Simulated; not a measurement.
Start from La2O3 (space group P-3m1, No. 164; a = 3.906 Å, c = 6.040 Å).

Perturbation: cell and atoms relaxed at a pressure of 15 GPa.

Levels (PAW): PBEsol (420 eV, no spin-orbit coupling); r2SCAN (500 eV, without spin-orbit coupling); HSE06 (420 eV, no SOC).

At the geometry relaxed with PBEsol, these levels gave the following band gaps, in shuffled order: (a) 5.20 eV, (b) 4.15 eV, (c) 3.69 eV.

Problem. Match each gap to its level.

Solution. (a) HSE06; (b) r2SCAN; (c) PBEsol.

Single points use the geometry relaxed with PBEsol. HSE06 was sampled on its mesh, a few special points and the semilocal edge points, so its gap is an upper bound. Load acts through the strain it causes; cell and atoms are relaxed under it. No phonon test of stability was made. No other phases were tried under pressure.
